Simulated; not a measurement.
Starting geometry of a relaxation of a model of amorphous IGZO (In$_{12}$Ga$_{12}$Zn$_{12}$O$_{48}$), as a machine-learned potential (CHGNet) and a short ab initio anneal left it, thermal displacements included (the thermostat lags, so the frame can be far hotter than the set 300 K). It is a model cell: composition and starting density were chosen by hand, and all elements were melted together.

```yaml
crystal:
  lattice:
    - [10.23044, 0.00000, 0.00000]
    - [0.00000, 10.23044, 0.00000]
    - [0.00000, 0.00000, 10.23044]
  atoms:
    - { symbol: In, position: [0.17995, 0.38724, 0.81490] }
    - { symbol: In, position: [0.49432, 0.96549, 0.67476] }
    - { symbol: In, position: [0.97423, 0.47784, 0.18868] }
    - { symbol: In, position: [0.15732, 0.98844, 0.79025] }
    - { symbol: In, position: [0.69139, 0.69149, 0.71130] }
    - { symbol: In, position: [0.17982, 0.42006, 0.44436] }
    - { symbol: In, position: [0.06511, 0.77520, 0.29978] }
    - { symbol: In, position: [0.88314, 0.93146, 0.55354] }
    - { symbol: In, position: [0.88138, 0.53794, 0.88963] }
    - { symbol: In, position: [0.34129, 0.57217, 0.15859] }
    - { symbol: In, position: [0.44310, 0.23936, 0.25568] }
    - { symbol: In, position: [0.53390, 0.84093, 0.35244] }
    - { symbol: Ga, position: [0.79406, 0.64475, 0.38170] }
    - { symbol: Ga, position: [0.55459, 0.98517, 0.01861] }
    - { symbol: Ga, position: [0.98346, 0.20705, 0.54093] }
    - { symbol: Ga, position: [0.50259, 0.32766, 0.99669] }
    - { symbol: Ga, position: [0.37115, 0.21475, 0.56453] }
    - { symbol: Ga, position: [0.28451, 0.73659, 0.58371] }
    - { symbol: Ga, position: [0.82490, 0.97147, 0.86658] }
    - { symbol: Ga, position: [0.24871, 0.18533, 0.01529] }
    - { symbol: Ga, position: [0.64941, 0.57706, 0.10793] }
    - { symbol: Ga, position: [0.95984, 0.22536, 0.97922] }
    - { symbol: Ga, position: [0.29633, 0.93166, 0.11420] }
    - { symbol: Ga, position: [0.81939, 0.41031, 0.54731] }
    - { symbol: Zn, position: [0.84397, 0.80462, 0.07510] }
    - { symbol: Zn, position: [0.23276, 0.00331, 0.47030] }
    - { symbol: Zn, position: [0.69937, 0.21297, 0.75416] }
    - { symbol: Zn, position: [0.41891, 0.74768, 0.85577] }
    - { symbol: Zn, position: [0.47027, 0.43731, 0.71038] }
    - { symbol: Zn, position: [0.79037, 0.01752, 0.30724] }
    - { symbol: Zn, position: [0.51093, 0.53603, 0.42650] }
    - { symbol: Zn, position: [0.09154, 0.13769, 0.29342] }
    - { symbol: Zn, position: [0.02841, 0.64012, 0.63386] }
    - { symbol: Zn, position: [0.10714, 0.73996, 0.95179] }
    - { symbol: Zn, position: [0.60396, 0.13413, 0.44615] }
    - { symbol: Zn, position: [0.81452, 0.26742, 0.26269] }
    - { symbol: O, position: [0.10881, 0.17587, 0.88627] }
    - { symbol: O, position: [0.00497, 0.04250, 0.65698] }
    - { symbol: O, position: [0.24658, 0.74660, 0.08041] }
    - { symbol: O, position: [0.43211, 0.06750, 0.38087] }
    - { symbol: O, position: [0.58902, 0.35220, 0.83943] }
    - { symbol: O, position: [0.94176, 0.08090, 0.40471] }
    - { symbol: O, position: [0.51138, 0.41029, 0.16160] }
    - { symbol: O, position: [0.74202, 0.95777, 0.03901] }
    - { symbol: O, position: [0.32426, 0.35106, 0.68750] }
    - { symbol: O, position: [0.18799, 0.20222, 0.46558] }
    - { symbol: O, position: [0.79624, 0.50397, 0.70422] }
    - { symbol: O, position: [0.27661, 0.01314, 0.95280] }
    - { symbol: O, position: [0.17279, 0.95369, 0.23456] }
    - { symbol: O, position: [0.80049, 0.46591, 0.09260] }
    - { symbol: O, position: [0.31896, 0.35273, 0.95039] }
    - { symbol: O, position: [0.69094, 0.48767, 0.44205] }
    - { symbol: O, position: [0.68023, 0.68502, 0.24745] }
    - { symbol: O, position: [0.79662, 0.22627, 0.58366] }
    - { symbol: O, position: [0.92718, 0.35568, 0.37172] }
    - { symbol: O, position: [0.99367, 0.88193, 0.89038] }
    - { symbol: O, position: [0.31825, 0.05464, 0.63486] }
    - { symbol: O, position: [0.43521, 0.82213, 0.53850] }
    - { symbol: O, position: [0.50043, 0.15542, 0.03513] }
    - { symbol: O, position: [0.42243, 0.66221, 0.32268] }
    - { symbol: O, position: [0.02948, 0.36226, 0.62389] }
    - { symbol: O, position: [0.47636, 0.63866, 0.02225] }
    - { symbol: O, position: [0.83831, 0.16203, 0.86733] }
    - { symbol: O, position: [0.41144, 0.36269, 0.43643] }
    - { symbol: O, position: [0.06572, 0.58773, 0.82206] }
    - { symbol: O, position: [0.50006, 0.91037, 0.86975] }
    - { symbol: O, position: [0.19352, 0.58251, 0.56072] }
    - { symbol: O, position: [0.97032, 0.61793, 0.37622] }
    - { symbol: O, position: [0.23337, 0.21844, 0.18380] }
    - { symbol: O, position: [0.68107, 0.93460, 0.45994] }
    - { symbol: O, position: [0.26767, 0.80979, 0.76768] }
    - { symbol: O, position: [0.97622, 0.67763, 0.10059] }
    - { symbol: O, position: [0.54129, 0.16280, 0.62906] }
    - { symbol: O, position: [0.72496, 0.94230, 0.71387] }
    - { symbol: O, position: [0.14941, 0.83334, 0.48298] }
    - { symbol: O, position: [0.16743, 0.47042, 0.23999] }
    - { symbol: O, position: [0.64873, 0.18615, 0.27891] }
    - { symbol: O, position: [0.01420, 0.40066, 0.98166] }
    - { symbol: O, position: [0.88732, 0.84399, 0.27793] }
    - { symbol: O, position: [0.74481, 0.67843, 0.92868] }
    - { symbol: O, position: [0.47112, 0.88239, 0.14747] }
    - { symbol: O, position: [0.84150, 0.72097, 0.56658] }
    - { symbol: O, position: [0.94355, 0.16823, 0.14272] }
    - { symbol: O, position: [0.48811, 0.61814, 0.68824] }
```

Method: PBE, scalar-relativistic without spin-orbit coupling (plane waves to 420 eV, PAW). Sampling: the zone centre alone; Fermi-Dirac width 0.02 eV; no spin polarisation. The cell may change its volume and shape.

Neighbours within In-In 3.12 Å, In-Ga 2.90 Å, In-Zn 2.90 Å, In-O 2.72 Å, Ga-Ga 2.68 Å, Ga-Zn 2.68 Å, Ga-O 2.30 Å, Zn-Zn 2.68 Å, Zn-O 2.56 Å, O-O 1.58 Å count as bonded. Two cations that share two anions don't count as bonded, nor two that share one unless they lie closer than In-In 3.04 Å, In-Ga 2.82 Å, In-Zn 2.82 Å, Ga-Ga 2.61 Å, Ga-Zn 2.61 Å, Zn-Zn 2.61 Å.

What does the relaxation do?

The energy falls by 137 meV/atom in 40 steps, and the largest force component goes from 3.45 to 0.010 eV/Å. The run converged. The volume changes by +1.7 %, to 1089.2 Å³ (the energy change holds a step of up to some meV/atom where a fresh plane-wave basis is taken at the new cell). Stress components of up to 0.0 GPa stay. Mean coordination at one set of cut-offs (metal atoms count anions alone where O, N, F or Cl are present): In 5.42 to 5.58, Ga 4.17 to 4.17, Zn 3.92 to 4.25, O 3.38 to 3.50.

How do the atoms move (Å, apart from the cell's own change and a common shift)?


```tsv
atom	dx	dy	dz
O67	1.33	-0.14	0.47
O42	-1.08	-0.06	0.24
O61	0.26	0.98	-0.43
O75	-0.28	-0.91	0.35
Zn30	0.39	0.23	-0.85
O54	0.60	0.56	0.36
O84	0.34	0.76	0.20
O46	-0.69	-0.46	-0.07
Zn29	0.13	0.81	0.05
Zn36	-0.48	0.50	-0.30
In6	0.62	0.23	0.29
O45	-0.42	-0.33	-0.41
Ga15	-0.23	-0.63	0.00
O58	-0.53	0.30	-0.24
O40	-0.15	0.52	0.35
Ga24	0.55	0.16	-0.14
O49	0.03	-0.07	0.55
O70	-0.49	-0.21	0.12
Zn31	0.30	-0.42	-0.13
O74	0.20	-0.43	0.18
O39	-0.29	-0.02	0.42
In8	-0.35	-0.24	-0.21
O52	0.32	0.33	0.09
O72	0.00	-0.37	-0.29
O81	-0.11	0.38	0.21
O76	0.35	0.11	0.24
In1	-0.37	0.00	-0.24
Ga16	-0.24	0.05	-0.36
O38	-0.13	-0.40	-0.09
O41	-0.16	0.26	-0.28
O43	-0.29	-0.09	-0.27
Zn35	0.28	-0.28	-0.08
Zn25	-0.14	-0.23	0.30
O50	-0.37	-0.03	0.13
Ga23	-0.22	-0.24	0.22
In12	-0.19	-0.33	-0.06
Zn27	0.03	0.34	-0.17
Ga17	0.21	-0.21	0.25
O48	-0.22	-0.10	0.29
O73	0.32	-0.17	0.08
O59	-0.28	0.03	-0.24
O71	-0.19	-0.21	0.22
Zn32	0.01	0.21	-0.27
O60	0.20	-0.27	0.09
In5	0.26	0.14	0.18
Ga21	-0.06	0.24	-0.23
O57	0.01	-0.04	0.34
Zn26	0.28	0.11	-0.09
Ga20	0.18	-0.07	-0.24
O78	-0.14	-0.27	0.03
O51	-0.23	-0.11	-0.17
In2	0.22	-0.16	-0.13
O55	-0.11	0.01	-0.28
In3	0.28	-0.02	0.10
O56	0.05	0.15	0.25
O53	0.06	0.26	-0.11
O63	-0.23	-0.16	0.06
O64	0.27	0.01	-0.08
O68	0.03	-0.04	-0.28
O47	0.15	0.20	0.13
O37	0.04	0.09	-0.26
Zn28	0.08	0.10	0.24
In9	0.06	-0.03	0.25
O80	-0.08	0.09	0.21
Ga18	0.06	-0.02	0.23
O79	0.05	0.22	0.03
O77	-0.01	0.02	-0.21
Ga22	-0.03	-0.15	-0.14
Zn34	-0.07	-0.14	-0.13
O69	0.13	-0.12	-0.08
Zn33	-0.04	-0.09	-0.16
In7	0.17	-0.02	0.05
O62	-0.04	-0.13	-0.10
Ga19	0.09	0.03	0.11
O82	0.00	0.02	-0.13
O65	0.08	-0.04	-0.10
O44	-0.08	0.02	0.10
Ga14	-0.05	0.10	0.06
Ga13	0.06	0.10	-0.02
O83	-0.04	-0.11	0.01
O66	0.10	-0.01	0.01
In11	-0.07	0.04	-0.04
In4	-0.04	-0.08	0.01
In10	0.03	-0.04	0.03
```
